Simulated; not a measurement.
Levels about the gap of amorphous In$_{9}$Ga$_{9}$Zn$_{9}$O$_{38}$Si (66 atoms in a cell of 839 Å³, 5.71 g/cm³; zone centre alone, so wide bands show as single levels with stretches between that a denser mesh fills), at the geometry that PBE relaxed, where it gives 1.7 GPa on a denser mesh. The participation number counts the atoms over which a state spreads; weights are charges in smoothed Voronoi cells. The levels come from a single point, so bond lengths are those of that geometry. Method of the levels: PBE, scalar-relativistic without spin-orbit coupling. Sampling: the zone centre alone; Fermi-Dirac width 0.02 eV; no spin polarisation. At PBE the levels at the filled edge of the gap are localised (band-tail or defect states).

The cell was made by melting and quenching with the CHGNet potential and then relaxed with DFT. O atoms were pushed apart under 1.9 Å during the dynamics, to hinder bonds among them. The hot cell started wider than the set density and was brought back towards it in steps. It is the lowest in DFT energy of 2 quenches. It is a model cell: composition and starting density were chosen by hand, and all elements were melted together. No dispersion term was used. Its density started from a set value of 5.71 and ended at 5.71 g/cm³. The quench (nominally 210 K/ps over its main leg) was far faster than any real one, so the model tends to hold more defects than a real film. A cell of this size samples the disorder only roughly. The volume was held where the preparation left it and the shape relaxed, at a PBE pressure of 1.7 GPa. Stress components on the final sampling reach 1.8 GPa.

```
E - E(highest filled), eV  filling  participation number        largest on  weight O  weight In  weight Zn  weight Ga
-------------------------  -------  --------------------  ----------------  --------  ---------  ---------  ---------
-0.69                       filled                  24.4   O, 3 neighbours      0.88       0.02       0.09       0.01
-0.65                       filled                  20.7   O, 4 neighbours      0.82       0.02       0.14       0.02
-0.61                       filled                  13.1   O, 3 neighbours      0.86       0.02       0.10       0.02
-0.50                       filled                  14.2   O, 3 neighbours      0.84       0.02       0.13       0.01
-0.27                       filled                   5.9   O, 4 neighbours      0.81       0.02       0.16       0.01
-0.23                       filled                  14.7   O, 3 neighbours      0.77       0.01       0.20       0.01
0.00                        filled                  10.6   O, 4 neighbours      0.78       0.01       0.19       0.01
0.59                         empty                  57.6  In, 4 neighbours      0.52       0.22       0.13       0.12
3.09                         empty                  17.0  In, 4 neighbours      0.58       0.33       0.05       0.04
3.21                         empty                  28.6  In, 5 neighbours      0.57       0.33       0.03       0.05
3.39                         empty                  29.6  In, 6 neighbours      0.58       0.25       0.07       0.09
3.68                         empty                  37.2  Ga, 5 neighbours      0.57       0.16       0.12       0.15
3.84                         empty                  28.2  In, 5 neighbours      0.57       0.30       0.05       0.07
3.98                         empty                  39.1  In, 5 neighbours      0.59       0.24       0.08       0.09
```

Most localised among these is the filled level at -0.27 eV, on a O atom, which has 4 neighbours (Zn 1.98 Å, Zn 2.07 Å, In 2.10 Å, Zn 2.12 Å).
